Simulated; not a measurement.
A structure of hcp Y (1 1 0) on rutile TiO2 (1 1 0) (film strained to the substrate, started from cuts of the bulks and a machine-learned relaxation; slabs Ti16O28 and Y10, which can lie off the formulas) off equilibrium:

```xyz
54
Lattice="6.5669 0.0000 -0.0274 0.0000 5.9276 0.0543 -1.7352 -0.0386 21.2492" Properties=species:S:1:pos:R:3 pbc="T T T"
Ti     2.5915     3.1396     1.2316
Ti     3.2040     0.2024     1.1288
Ti     6.0502     1.6146     0.9250
Ti     6.2848     4.5732     0.9015
O      4.0953     1.8552     0.4864
O      4.2431     4.5739     0.7110
O      1.5684     1.6050     0.6963
O      1.7291     4.7676     0.4780
Ti    -0.3097     3.0221     4.2262
Ti    -0.3282     0.0591     4.1925
Ti     2.9668     1.5485     4.3923
Ti     2.9685     4.5253     4.3989
O      6.2374     3.1186     2.1472
O      6.2043     0.1332     2.1212
O      0.9815     1.5625     4.2248
O      0.9833     4.5477     4.2420
O      4.9444     1.5782     4.2214
O      4.9448     4.5310     4.2481
O      2.9379     3.0664     3.0123
O      2.9935     0.1175     2.9439
Ti     2.9763     2.9665     7.6560
Ti     2.9569     0.0284     7.6425
Ti    -0.3205     1.4892     7.4861
Ti    -0.3138     4.4446     7.5552
O      2.9622     3.0473     5.6516
O      2.9613     0.0621     5.6256
O      4.2847     1.5386     7.5995
O      4.2729     4.4947     7.7335
O      1.6670     1.5364     7.6442
O      1.6734     4.4933     7.7367
O     -0.3056     3.0315     6.2819
O     -0.3122     0.0373     6.2549
Ti    -0.2957     2.9726    10.7837
Ti    -0.2275    -0.0602    10.7139
Ti     3.0084     1.4808    11.1508
Ti     3.2250     4.4739    10.6857
O     -0.3082     2.9729     8.9705
O     -0.3072     0.0653     8.9137
O      1.0342     1.4965    11.4238
O      1.1278     4.4546    11.1275
O      5.0039     1.4789    11.3682
O      5.0703     4.4704    11.2928
O      3.0293     2.8939     9.7266
O      3.0213     0.1373     9.6769
Y     -0.3312     1.1992    13.3802
Y      1.6512     4.0699    13.3211
Y      2.9703     1.0518    14.7279
Y     -1.5746     4.0344    14.9704
Y     -0.1927     0.8424    16.6247
Y      1.7949     3.8006    16.6436
Y      3.1398     0.5978    18.3317
Y     -1.2722     3.5376    18.5567
Y     -0.1963     0.4514    19.9297
Y      2.1996     3.4575    19.9520
```

Level of theory: PBE (plane waves to 420 eV, PAW). No spin–orbit coupling; the runs are not spin-polarised. Its k-point mesh 4×5×1, Fermi–Dirac width 0.05 eV.

### Question
What forces act on the atoms (eV/Å, in the order given), and what is the pressure?

### Answer
```tsv
atom	Fx	Fy	Fz
Ti1	0.052	-0.007	-0.210
Ti2	0.037	0.044	-0.118
Ti3	0.020	0.345	0.045
Ti4	-0.380	0.687	-0.046
O5	0.278	0.014	0.478
O6	0.029	-0.671	-0.142
O7	0.026	-0.642	-0.171
O8	-0.456	-0.061	0.200
Ti9	-0.037	0.173	0.147
Ti10	0.048	-0.007	0.144
Ti11	-0.042	0.152	0.054
Ti12	0.018	0.031	0.078
O13	0.210	-0.115	-0.029
O14	-0.070	-0.101	-0.124
O15	-0.208	0.045	0.044
O16	-0.191	-0.083	-0.013
O17	0.188	0.000	-0.010
O18	0.205	-0.008	0.004
O19	0.050	-0.007	0.003
O20	-0.095	-0.030	0.024
Ti21	0.003	0.053	-0.024
Ti22	0.023	0.094	-0.140
Ti23	0.016	0.169	0.043
Ti24	0.046	0.233	0.040
O25	-0.011	0.029	-0.038
O26	0.021	-0.051	-0.050
O27	-0.243	-0.092	-0.025
O28	-0.110	-0.010	-0.023
O29	0.211	-0.069	-0.075
O30	0.142	-0.018	-0.033
O31	-0.004	-0.085	-0.036
O32	-0.006	-0.039	0.021
Ti33	0.137	0.401	0.052
Ti34	0.271	-0.221	-0.289
Ti35	0.237	0.233	-0.407
Ti36	0.204	-0.225	-0.056
O37	0.024	-0.033	-0.283
O38	0.001	-0.125	-0.121
O39	-0.625	0.083	-0.008
O40	-0.141	-0.186	0.381
O41	0.706	-0.337	0.168
O42	-0.297	0.069	-0.657
O43	0.024	-0.290	0.328
O44	-0.065	0.289	0.407
Y45	-0.322	0.243	-0.072
Y46	-0.192	0.016	-0.456
Y47	0.173	-0.201	0.634
Y48	-0.017	-0.149	-0.336
Y49	-0.194	0.035	0.069
Y50	0.228	-0.072	0.076
Y51	0.517	-0.108	-0.063
Y52	-0.517	-0.075	-0.271
Y53	-0.534	0.306	0.357
Y54	0.612	0.371	0.528
```

Pressure: -0.81 GPa.
